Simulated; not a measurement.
Take KCl in the rock salt structure (space group Fm-3m, No. 225; a = 6.381 Å) as the base. Axes: x, y, z lie along the cube axes.

All numbers come from plane-wave PAW DFT at the PBE level (unnamed code 420 eV), no spin-orbit coupling.

For the base:

- Valence-band top at Γ = 0.00, 0.00, 0.00 eV
- Band gap = 5.05 eV

Modification: a free-standing slab of 2 layers (4 atoms, 2 a layer) is cut normal to the z axis, with 15 Å of vacuum and the in-plane cell held at bulk.

Task: How does this affect the excess energy per area of both faces?

Result: The excess energy per area of both faces (slab less bulk energy over the cell's area: twice a surface energy) is 0.24 J/m².

Task: How does this affect the valence-band top at Γ?

Result: The valence-band top at Γ (three highest levels, from the VBM) goes from 0.00, 0.00, 0.00 eV to 0.00, 0.00, -0.10 eV.

Task: Estimate the effect on the band gap.

Result: The band gap falls by 0.16 eV, from 5.05 eV to 4.89 eV.

Task: Estimate the effect on the gap character.

Result: The gap character is direct at Γ.

Slab and bulk use different k-meshes, which limits the precision of the excess energy. Stability against distortions was not tested. k-point labels follow each cell's own Brillouin zone.
